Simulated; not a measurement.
## (SiC)2/(ZnO)2 zinc blende (110) superlattice on SiC (ZnO held in this type, which need not be the stable form)

A (110) superlattice of 2 layers of SiC and 2 of ZnO (both in the zinc blende type), in-plane lattice that of SiC; the cell holds Si2C2Zn2O2 (ZnO held in this type, which need not be the stable form).

Calculation: PBE (plane waves to 420 eV, PAW). No spin–orbit coupling; PBE gaps are too small against experiment. Its k-point mesh 8×6×4, Fermi–Dirac width 0.01 eV.

| Quantity | Result |
|---|---|
| period | 6.39 Å |
| in-plane lattice vector | 3.097 Å |
| strain of bulk ZnO held on this lattice, in plane and along the normal | -5.16 %, then +5.23 % |
| PBE gap of the superlattice over the k-point mesh | 2.28 eV |

```yaml
crystal:
  lattice:
    - [3.09705, 0.00000, 0.00000]
    - [0.00000, 4.37979, 0.00000]
    - [0.00000, 0.00000, 6.39414]
  atoms:
    - { symbol: Si, position: [0.00000, 0.99075, 0.00354] }
    - { symbol: C, position: [0.50000, 0.21726, 0.01166] }
    - { symbol: Si, position: [0.50000, 0.49075, 0.23489] }
    - { symbol: C, position: [0.00000, 0.71726, 0.22677] }
    - { symbol: Zn, position: [0.00000, 0.99064, 0.47419] }
    - { symbol: O, position: [0.50000, 0.30135, 0.47495] }
    - { symbol: Zn, position: [0.50000, 0.49064, 0.76424] }
    - { symbol: O, position: [0.00000, 0.80135, 0.76348] }
```
